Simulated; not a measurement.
# Ge interstitial in germanium

Method: PBE, PAW (plane waves to 420 eV). Cell and caveats: 64-site cell; 2×2×2 shifted k-points; start: void with 4Ge nearest; the functional closes the host's gap; finite-size errors of tenths of an eV.

Neighbours after relaxation, in Å: of the Ge atom: Ge 2.62, Ge 2.62, Ge 2.62, Ge 2.62.

Formation energies E_f are those of the neutral cell. Chemical conditions: host crystal and elements as references (Δμ(Ge) = 0.00 eV; only phases computed here count, gases as isolated molecules at 0 K). Reference phases: Ge: germanium.

The name describes the start; the neighbours show where the added atom ended.

```json
[
 {"charge": "0", "moment (μB)": "not spin-polarised", "point group": "Td", "largest move off a lattice site (Å)": "0.13", "E_f, host crystal and elements as references (eV)": "2.71"}
]
```

Point groups are those of the whole cell at tolerances of 0.03 and 0.1 Å ("near" where only the looser one holds); none is given for unsettled states.

The result is for the tetrahedral site only. The split (dumbbell) interstitial, which calculations usually find lower for neutral germanium, isn't compared here, so this E_f needn't be that of the most stable interstitial.
